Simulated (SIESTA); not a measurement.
SIESTA run on RbMg6Ni (Amm2, 8 atoms in the cell): self-consistent single point.

Level of theory: GGA PBEsol, numerical atomic orbitals TZP, PseudoDojo PBEsol standard norm-conserving potentials (rewritten from UPF to PSML) run with SIESTA 5.4.2.

The change in words: lattice scaled by 0.985; MeshCutoff: 350 Ry → 210 Ry. Reference geometry:
```
CELL_PARAMETERS angstrom
      4.48915     0.00000     0.00000
      0.00000     3.17135     7.50030
      0.00000    -3.17135     7.50030
ATOMIC_POSITIONS crystal
  Rb 0.00000 0.21146 0.21146
  Mg 0.50000 0.78371 0.29873
  Mg 0.50000 0.29873 0.78371
  Mg 0.50000 0.82105 0.82105
  Mg 0.00000 0.65155 0.17447
  Mg 0.00000 0.17447 0.65155
  Mg 0.00000 0.65701 0.65701
  Ni 0.50000 0.40204 0.40204
```

Reference input (self-consistent single point, DFT, GGA PBEsol, numerical atomic orbitals TZP, PseudoDojo PBEsol standard norm-conserving potentials (rewritten from UPF to PSML)): XC.functional = GGA; XC.authors = PBEsol; potentials = PseudoDojo PBEsol standard; PAO.BasisSize = TZP; PAO.EnergyShift = 0.01 Ry; MeshCutoff = 350 Ry; kgrid.MonkhorstPack = 5 4 4; OccupationFunction = FD; ElectronicTemperature = 0.1 eV; MaxSCFIterations = 150; SCF.Mixer.Method = Pulay; SCF.Mixer.Weight = 0.25. This run's input differs from it in these lines:

```diff
@@ -13,5 +13,5 @@
 %block LatticeVectors
-     8.483264032    0.000000000    0.000000000
-     0.000000000    5.992982945   14.173522301
-     0.000000000   -5.992982945   14.173522301
+     8.356015544    0.000000000    0.000000000
+     0.000000000    5.903088674   13.960918664
+     0.000000000   -5.903088674   13.960918664
 %endblock LatticeVectors
@@ -33,3 +33,3 @@
 PAO.EnergyShift              0.01 Ry
-MeshCutoff                   350 Ry
+MeshCutoff                   210 Ry
 %block kgrid.MonkhorstPack
```

Output, abridged:

```
        iscf     Eharris(eV)        E_KS(eV)     FreeEng(eV)     dDmax    Ef(eV) dHmax(eV)
   scf:    1   -14870.226490   -14940.722855   -14940.956456  2.870746 -2.708113 39.836635
   scf:    2   -14815.397862   -14934.252746   -14934.388973  1.720509 -3.495382 45.920708
   scf:    3   -14977.272572   -14959.018521   -14959.144269  0.548392 -3.321582 23.702627
   scf:    4   -14967.332974   -14969.040264   -14969.189470  0.646646 -3.139858  3.573330
   scf:    5   -14961.902848   -14966.323968   -14966.503497  0.214335 -3.099181 12.384013
   [... 7 lines left out ...]
   scf:   13   -14969.291161   -14969.291165   -14969.438060  0.000024 -3.223731  0.002322
   scf:   14   -14969.291146   -14969.291155   -14969.438060  0.000089 -3.223735  0.002442
   scf:   15   -14969.291163   -14969.291159   -14969.438060  0.000037 -3.223773  0.000171
   scf:   16   -14969.291160   -14969.291160   -14969.438060  0.000003 -3.223775  0.000010
SCF Convergence by DM+H criterion
max |DM_out - DM_in|         :     0.0000034164
max |H_out - H_in|      (eV) :     0.0000097995
SCF cycle converged after 16 iterations

Using DM_out to compute the final energy and forces

siesta: E_KS(eV) =           -14969.2912

siesta: E_KS - E_eggbox =    -14969.2912

siesta: Atomic forces (eV/Ang):
     1   -0.000000   -0.000000   -0.051630
     2    0.000000    0.380064    0.383594
     3   -0.000000   -0.380064    0.383594
     4   -0.000000   -0.000000   -0.121729
     5    0.000000    0.160401    0.088008
     6    0.000000   -0.160401    0.088008
     7   -0.000000    0.000000   -0.159812
     8   -0.000000    0.000000   -0.629136
   Tot   -0.000000   -0.000000   -0.019105
   Max    0.629136
   Res    0.213011    sqrt( Sum f_i^2 / 3N )
   Max    0.629136    constrained

   [... lines left out ...]
siesta: FreeEng =    -14969.438060
   [... lines left out ...]
siesta:    -0.010371   -0.000000    0.000000
siesta:    -0.000000   -0.003824   -0.000000
siesta:    -0.000000   -0.000000   -0.012055

siesta: Cell volume =        204.091979 Ang**3

siesta: Pressure (static):
siesta:                Solid            Molecule  Units
siesta:           0.00009530          0.00005877  Ry/Bohr**3
siesta:           0.00874985          0.00539642  eV/Ang**3
siesta:          14.01880463          8.64601779  kBar
```

The run converged in 16 iterations. Against the reference run the free energy drops by 4.0 meV/atom, the pressure goes from -0.13 to 1.40 GPa and the largest force goes from 0.449 to 0.629 eV/Å. The fall in energy is no gain from compression: with a pressure near zero before and clearly positive after, squeezing the cell should cost energy. It points to the change of MeshCutoff, which shifts the total energy, so energies at different mesh cutoffs shouldn't be used to compare volumes.

The starting cell comes from a database of computed structures (which also holds hypothetical and non-ambient phases and stackings), without a prior relaxation at this level. For this run, on top of that: lattice scaled by 0.985. Spin polarisation is off. Values carry the incompleteness of an atom-centred basis.

Cost on one core of a shared machine: roughly 50 s.
